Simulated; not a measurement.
The parent structure is Mg3Sb2 (space group P-3m1, No. 164; a = 4.596 Å, c = 7.272 Å).

Structures relaxed with PBE, PAW, 420 eV (no spin-orbit coupling).

Base:

Simulated powder pattern, Cu Kα1, λ = 1.54056 Å (kinematic, ideal powder, no thermal factors, no anomalous dispersion; the 8 strongest lines at most, above 2 %, up to 2θ = 90°):

```tsv
2θ (°)	I/Imax (%)	hkl
22.32	33	(100)
24.46	26	(002)
25.49	100	(011)
33.35	52	(012)
39.17	53	(110)
43.69	38	(103)
46.72	27	(112)
47.32	19	(201)
```

Perturbation: every lattice vector is shortened by 4.83 %; the atoms relax in the strained cell.

After the change:

Simulated powder pattern, Cu Kα1, λ = 1.54056 Å (kinematic, ideal powder, no thermal factors, no anomalous dispersion; the 8 strongest lines at most, above 2 %, up to 2θ = 90°):

| 2θ (°) | d (Å) | I/Imax (%) | hkl |
|---|---|---|---|
| 23.47 | 3.788 | 34 | (100) |
| 25.73 | 3.460 | 25 | (002) |
| 26.81 | 3.323 | 100 | (011) |
| 35.10 | 2.555 | 57 | (012) |
| 41.25 | 2.187 | 53 | (110) |
| 46.03 | 1.970 | 35 | (103) |
| 49.25 | 1.849 | 25 | (112) |
| 49.88 | 1.827 | 18 | (201) |

The indices refer to the base's conventional cell; one index is shown for lines that coincide.

No phonon test of stability was made. All final runs are without spin polarisation.
